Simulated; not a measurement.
Cell and atoms of amorphous Si18O47B4P2:

```xyz
71
Lattice="10.1671 0.0000 0.0000 0.0000 10.1671 0.0000 0.0000 0.0000 10.1671" Properties=species:S:1:pos:R:3 pbc="T T T"
Si     7.1724     7.2579     3.3765
Si     0.7426     0.3835     4.0386
Si     3.3732     9.5644     9.3545
Si     5.8817     3.2519     9.4217
Si     3.2886     4.1767     0.6619
Si     0.6103     4.7933     9.6093
Si     9.9817     2.0180     6.2970
Si     0.6534     9.2475    10.1466
Si     7.0555     6.0017     8.9312
Si     8.3167     1.6579     4.0658
Si     0.5716     5.0535     6.4591
Si     3.2982     4.1988     5.1870
Si     8.9887     6.9320     0.9306
Si     5.2071     1.0225     1.1113
Si     7.5209     7.3758     6.4202
Si     0.1332     8.0163     5.6148
Si     4.9266     5.4274     3.0671
Si     2.9419     2.0728     2.7941
O      8.5669     1.4572     5.6895
O      3.9884     5.4564     4.4035
O      9.9732     3.6450     6.1199
O      7.8265     6.1416     7.4767
O      0.9638     1.1957     5.4608
O      5.5402     6.5566     8.7001
O      2.8974     3.0528     4.1032
O      7.3040     8.8654     3.4104
O      2.2531     8.9661     0.2735
O      6.0700     4.2875     3.3041
O      7.2571     6.7308     4.9286
O      0.4188     5.3062     8.0721
O      5.6986     6.8342     2.8176
O      6.9879     1.0030     3.4233
O      7.7725     6.9980    10.0139
O      8.1082     3.2581     3.7857
O      9.8499     8.3429     0.9232
O      8.8183     8.3729     6.2352
O      4.1453     0.5923    10.1159
O      0.2398     3.1892     9.7792
O      6.1252     2.1939     0.4633
O      2.0123     0.7482     3.0768
O      5.9884     2.6822     7.8784
O      4.4907     8.6168     8.6943
O      4.0533     5.1169     1.7467
O      0.4214     8.9357     4.2574
O      0.3707     0.7302     0.0525
O      0.1304     6.3613     5.5535
O      6.2190     8.1828     7.0522
O      8.3085     1.7250     9.4014
O      4.4353     1.5499     2.4503
O      2.1136     4.8109     6.0703
O      1.4127     8.4989     6.5086
O      4.3362     3.7390     9.6631
O      0.1598     1.6119     7.8516
O      6.9572     4.4862     9.5047
O      0.3899     8.8096     8.5907
O      4.2320     3.5639     6.3796
O      5.3139     1.2772     5.8451
O      2.5229     2.9611     1.4717
O      8.3892     6.6885     2.4349
O      9.6162     1.0586     3.2880
O      6.5633     3.5369     5.5771
O      6.0892     9.9024     1.6234
O      2.1494     5.0175    10.0426
O      9.8942     5.6514     0.4968
O      2.4406     9.9733     8.0671
B      5.4090     7.8044     8.1217
B      6.8918     3.7171     4.2241
B      1.4119     9.1213     7.7123
B      6.7800     9.9652     2.8117
P      5.5120     2.6269     6.3787
P      9.7670     1.8136     9.3314
```

Calculation: PBE, scalar-relativistic without spin-orbit coupling (plane waves to 420 eV, PAW).

It comes from a melt-quench run on a machine-learned potential (CHGNet), relaxed afterwards by DFT. O atoms were pushed apart under 1.9 Å during the dynamics, to hinder bonds among them. The hot cell started wider than the set density and was brought back towards it in steps. It is the lowest in DFT energy of 2 quenches. It is a model cell: composition and starting density were chosen by hand, and all elements were melted together. No dispersion term was used. Its density started from a set value of 2.15 and ended at 2.15 g/cm³. The quench (nominally 320 K/ps over its main leg) was far faster than any real one, so the model tends to hold more defects than a real film. One small periodic cell is one sample of the glass; other quenches scatter about these values. The volume was held where the preparation left it, at a PBE pressure of 0.3 GPa. Stress components on the final sampling reach 2.5 GPa.

Bonds are counted up to Si-Si 2.60 Å, Si-O 1.90 Å, Si-B 2.28 Å, Si-P 2.55 Å, O-O 1.58 Å, O-B 1.80 Å, O-P 2.08 Å, B-B 1.97 Å, B-P 2.23 Å, P-P 2.50 Å. Two cations that share two anions don't count as bonded, nor two that share one unless they lie closer than Si-Si 2.38 Å, Si-B 2.09 Å, Si-P 2.33 Å, B-B 1.80 Å, B-P 2.04 Å, P-P 2.29 Å.

Problem. Give the coordination numbers, mean bond lengths and angles.

Solution. 
```json
{
  "Mean coordination of Si by anions": "4.00 (18 with 4)",
  "Mean coordination of O": "1.96 (2 with 1, 45 with 2)",
  "Mean coordination of B by anions": "3.00 (4 with 3)",
  "Mean coordination of P by anions": "4.00 (2 with 4)",
  "Mean Si-O bond": "1.637 Å (spread 0.015 Å, 72 counted)",
  "Mean O-B bond": "1.374 Å (spread 0.015 Å, 12 counted)",
  "Mean O-P bond": "1.559 Å (spread 0.055 Å, 8 counted)",
  "Bond angle at Si": "mean 109.5°, spread 4.4°",
  "Bond angle at O": "mean 136.2°, spread 13.4°",
  "Bond angle at B": "mean 120.0°, spread 2.7°",
  "Bond angle at P": "mean 109.2°, spread 5.8°"
}
```

Problem. Which atoms depart from the most common coordination of their element?

Solution. O48 has 1 (P71 1.46 Å); O57 has 1 (P70 1.46 Å).

Problem. List the pairs of like atoms that count as bonded by the rules above.

Solution. There are none by these rules.
